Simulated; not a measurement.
The reference is TiO$_{2}$ in the anatase structure (space group I4_1/amd, No. 141; a = 3.770 Å, c = 9.552 Å).

One thing is altered: cell and atoms relaxed at a pressure of 9 GPa.

Levels (PAW): PBEsol (420 eV, no spin-orbit coupling); r2SCAN (500 eV, without spin-orbit coupling); HSE06 (420 eV, spin-orbit coupling left out).

One geometry, relaxed with PBEsol, under each level:

| level | band gap | lowest conduction level above the VBM at special points | pressure |
|---|---|---|---|
| PBEsol | 2.02 eV | Γ 2.02 eV; M 2.45 eV; S₀ 3.18 eV; S 3.18 eV | 8.99 GPa |
| r2SCAN | 2.46 eV | Γ 2.46 eV; M 2.88 eV; S₀ 3.61 eV; S 3.61 eV | 11.18 GPa |
| HSE06 | 3.58 eV | Γ 3.58 eV; M 4.06 eV; S₀ 4.82 eV | – |

Single points use the geometry relaxed with PBEsol. Their cutoffs differ, which shifts pressures a little. HSE06 gaps are upper bounds (no full band path). Load acts through the strain it causes; cell and atoms are relaxed under it. No phonon test of stability was made. Competing high-pressure phases were not computed. The final runs are not spin-polarised.
